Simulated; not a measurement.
A structure of beta tin (1 0 0) on 3C silicon carbide (0 0 1) (film strained to the substrate, started from cuts of the bulks and a machine-learned relaxation; slabs C12Si10 and Sn8, which can lie off the formulas) off equilibrium:

```xyz
30
Lattice="6.1943 0.0000 -0.0562 0.0000 3.0971 0.0005 -0.4762 -0.2539 23.7206" Properties=species:S:1:pos:R:3 pbc="T T T"
C      3.0803     1.5686     3.1995
C     -0.0199     1.5690     3.2274
C      1.5133    -0.0223     0.9852
C      4.6073     0.0806     0.9956
C      3.1515     1.5702     7.5401
C      0.0536     1.5718     7.5697
C      1.5622     0.0221     5.3772
C      4.6604     0.0217     5.3511
C      3.1978     1.5603    11.8789
C      0.1019     1.5890    11.9095
C      1.6333     0.0243     9.7284
C      4.7310     0.0192     9.7009
Si     3.1006     0.0214     4.2614
Si     0.0003     0.0213     4.2889
Si     4.6151     1.6200     2.0445
Si     1.5184     1.5400     2.0902
Si     3.1683     0.0212     8.6353
Si     0.0715     0.0236     8.6641
Si     4.6888     1.5710     6.4325
Si     1.5901     1.5707     6.4595
Si     4.7399     1.5699    10.8079
Si     1.6409     1.5726    10.8340
Sn     4.2580     1.9504    16.5642
Sn     1.1665     1.3845    16.6636
Sn     0.1062     0.0611    13.4681
Sn     3.1955     3.0962    13.4362
Sn     4.1741     1.9451    22.8668
Sn     1.0774     1.1523    23.0264
Sn     1.1142     0.4442    19.7519
Sn     4.2164     2.9148    19.6165
```

The numbers are results of PBE (plane waves to 420 eV, PAW), not measurements. Spin–orbit coupling is left out; the runs are not spin-polarised. Its k-point mesh 5×10×1, Fermi–Dirac width 0.05 eV.

What forces act on the atoms (eV/Å, in the order given), and what is the pressure?


```csv
atom,Fx,Fy,Fz
C1,-0.010,0.028,-0.706
C2,0.125,0.024,-0.729
C3,0.017,0.168,0.719
C4,0.005,-0.041,1.249
C5,0.004,-0.002,-0.084
C6,0.029,-0.002,-0.099
C7,0.076,0.010,-0.292
C8,0.067,-0.005,-0.343
C9,0.179,-0.036,-0.466
C10,0.150,0.062,-0.499
C11,-0.036,-0.013,0.109
C12,-0.053,0.052,0.112
Si13,-0.055,-0.012,0.560
Si14,0.028,-0.005,0.569
Si15,0.001,-0.156,0.340
Si16,0.025,-0.023,0.570
Si17,0.015,0.023,-0.114
Si18,-0.016,-0.025,-0.121
Si19,-0.088,-0.009,0.261
Si20,-0.068,-0.003,0.246
Si21,-0.049,-0.006,0.372
Si22,-0.050,0.011,0.395
Sn23,-0.101,0.102,0.212
Sn24,-0.114,-0.036,0.312
Sn25,-0.009,-0.094,0.153
Sn26,-0.004,0.030,0.135
Sn27,0.031,-0.116,-1.555
Sn28,-0.005,0.208,-0.918
Sn29,-0.027,-0.094,-0.342
Sn30,-0.067,-0.043,-0.046
```

Pressure: 1.39 GPa.
